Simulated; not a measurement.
SiC (wurtzite, 2H), pyramidal II {11-22} plane, cut in the gap of 0.33 Å between CC and SiSi layers, slip along 1/3<11-23>. One fault in a tilted cell, atoms relaxed along the normal alone, height held. The relaxation kept the symmetry of its start, so a lower minimum of less symmetry isn't excluded. Γ-centred 5×5×2 mesh, Fermi-Dirac smearing of 0.05 eV. On the geometry relaxed with PBE (plane waves, PAW), PBE's highest fault energy of the shifts 1/6, 1/3, 1/2 and 2/3 is 5.51 J/m². No spin-orbit coupling.

Question: What does r2SCAN give on the same geometry, and which way does PBE differ? What does the single point cost against one with a GGA (PBEsol)?

Answer: 5.93 J/m²: PBE lies below it by 7 %. The others differ from it by -8 % (LDA), -9 % (PBEsol). A single point costs roughly 2 times PBEsol's, with plane waves to 500 eV against 420 eV, so part of the ratio is the larger basis. r2SCAN is a yardstick, not the exact value, and runs at PBE's lattice, where the bulk stands at -7.5 GPa in LDA, -3.4 GPa in PBEsol, -3.5 GPa in r2SCAN.
